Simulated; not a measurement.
SnSe2 on ZrSe2 (ZrSe2 octahedral (1T); SnSe2 octahedral (1T); facing atoms over hollows or bridges; layers strained to one cell), space group P3m1.

```xyz
6
Lattice="3.7550 0.0000 0.0000 -1.8775 3.2520 0.0000 0.0000 0.0000 27.4400" Properties=species:S:1:pos:R:3 pbc="T T T"
Se     1.8775     1.0840     9.0627
Zr     0.0000     0.0000    10.6568
Se     0.0000     2.1680    12.2467
Se     1.8775     1.0840    15.1537
Sn     0.0000     2.1680    16.7747
Se     0.0000     0.0000    18.3955
```

Calculation: PBE+D3(BJ) (plane waves to 420 eV, PAW). Scalar-relativistic, without spin–orbit coupling. Its k-point mesh 9×9×1, Fermi–Dirac width 0.01 eV. A dipole correction is on.

**Question.** List the levels next to the gap at Γ of this 1×1 cell's zone, from the top of the valence band (the table ends after a fixed count of bands, which can cut a degenerate set).

**Answer.** 
```tsv
band	E − E_v (eV)
v4	-0.401
v3	-0.401
v2	0.000
v1	0.000
c1	1.125
c2	1.125
c3	1.380
c4	1.923
```
